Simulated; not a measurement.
Base system: Si in the diamond structure (space group Fd-3m, No. 227; a = 5.434 Å). Axes: x, y, z lie along the cube axes.

All numbers come from PBEsol/PAW, no spin-orbit coupling.

Before the change:

* **Pressure**: -0.01 GPa
* **Shortest interatomic distance**: 2.353 Å
* **Smallest direct gap**: 2.52 eV
* **Band gap**: 0.47 eV

Modification: tensor shear ε_xy = +0.57 % (engineering shear γ = 0.0114), atoms relaxed at fixed cell.

### Question
How does this affect the pressure?

### Answer
The pressure (mean of the normal stresses, compression positive) stays essentially unchanged (-0.01 GPa against 0.00 GPa).

### Question
What happens to the shortest interatomic distance?

### Answer
The shortest interatomic distance drops by 0.004 Å to 2.349 Å.

### Question
What does the calculation give for the smallest direct gap after the change?

### Answer
The smallest direct gap drops by 0.12 eV to 2.40 eV.

### Question
How does this affect the band gap?

### Answer
The band gap drops by 0.055 eV (0.47 eV → 0.41 eV).

The cells carry an imposed strain or load. No phonon test of stability was made.
